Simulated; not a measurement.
In a free zigzag chain of Zr atoms, spin-degenerate bands cross the Fermi level 2 times between Γ and the zone edge.

Calculation: PBE (plane waves to 420 eV, PAW). Mesh 1×1×68. Collinear spin, started with parallel moments, which vanish. One-dimensional cell, images about 11 Å apart. A hypothetical model. Only distortions within the start's symmetry and period were free. Pairing along the axis, which can open a gap, is among the distortions not tried.

Q: What are the conductance and the two-terminal resistance of a perfect, endless piece?

A: Each crossing on the half of the zone with k > 0 has a partner at −k, so it gives one mode in each direction. Counting spin there are 4 modes, each carrying e²/h = 38.74 μS. G = 4 × 38.74 = 155.0 μS and R = 1/G = 6.45 kΩ, whatever the length. Scattering by phonons, roughness and contacts can only raise R.
